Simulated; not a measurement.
## Alloy series in MoP

Base system: MoP (space group P-6m2, No. 187).

```xyz
2
Lattice="3.2408 0.0000 0.0000 -1.6204 2.8066 0.0000 0.0000 0.0000 3.1954" Properties=species:S:1:pos:R:3 pbc="T T T"
Mo     0.0000     0.0000     0.0000
P      1.6204     0.9355     1.5977
```

The other end (x = 1) is ZrP (space group P-6m2, No. 187; a hypothetical phase, not in the database extracts checked): 18.98 Å³/atom, gap zero; this end may not be an ambient phase.

Zr replaces a fraction x of Mo; each row is one arrangement (x, atoms in the cell, starting space group or random), fully relaxed.

Level of theory: PBE, spin-orbit coupling left out.

Notes on the quantities. mixing energy: to 0.01 eV only: unlike meshes or grids; against an end that may be hypothetical.

```
case                          shortest interatomic distance  mixing energy
----------------------------  -----------------------------  -------------
base                                                2.460 Å              –
x(Zr) = 0.25, 8 atoms, C2                        (withheld)  +0.02 eV/atom
x(Zr) = 0.25, 8 atoms, Amm2                         2.437 Å  +0.01 eV/atom
x(Zr) = 0.25, 8 atoms, Pmm2                         2.436 Å  +0.01 eV/atom
x(Zr) = 0.333, 6 atoms, Cm                          2.439 Å  +0.02 eV/atom
x(Zr) = 0.667, 6 atoms, R32                         2.575 Å  +0.01 eV/atom
x(Zr) = 0.75, 8 atoms, Cmm2                         2.518 Å  +0.01 eV/atom
x(Zr) = 0.75, 8 atoms, P-6m2                        2.495 Å  +0.02 eV/atom
```

Problem. What belongs in the blanks?

Solution. 
- x(Zr) = 0.25, 8 atoms, C2, shortest interatomic distance: 2.456 Å

Each cell is one ordered arrangement of few atoms, which overstates ordering effects compared with a random alloy. Stability against distortions was not tested. All final runs are without spin polarisation. An odd electron count without spin: MoP, ZrP, ZrMo2P3 and Zr2MoP3. ZrP and Zr3MoP4 have a high density of states at the Fermi level and may be magnetic at this level.
